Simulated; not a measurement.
Functionals compared on F on the 1x1 (110) surface of 3C silicon carbide (cut with top plane C + Si), one in a 2x2 cell, started at the site 'top Si', in the program (plane waves, PAW). The structure was relaxed with PBE; the other rows are single points on it, each with its references at the same level. Cutoff 420 eV (500 eV for r2SCAN).

Model: 49-atom slab, 7.7 Å thick at the start under the adsorbate (thin: gaps and levels are the slab's own), 3x3x1 mesh, Fermi-Dirac 0.01 eV, dipole correction, 24 atoms held, the rest relaxed; start symmetry kept, larger cells not searched; spin-polarised, ending with about 1.0 μB a cell; orders that need a larger cell were not tried, no spin-orbit, no U, no dispersion correction. At the end it is bonded to Si. In PBE it is, or lies within 0.03 eV of, the lowest of the starts that converged. These notes are the PBE run's. RPBE: The program's check for a lower electronic state was not made. r2SCAN: The program's check for a lower electronic state was not made. Adsorption energies are against ½ F2(g). A negative adsorption energy means that the adsorbate is more stable on the surface than in its reference.

| functional | adsorption energy (eV) | magnetic moment of the cell (μB) | rough cost of the single point |
|---|---|---|---|
| PBE | -4.14 | 1.00 | – |
| RPBE | -4.01 | 1.00 | very roughly 5 core-minutes |
| r2SCAN | -4.51 | 1.00 | about 9 core-minutes (a rough figure) |

The program is an electronic-structure code.
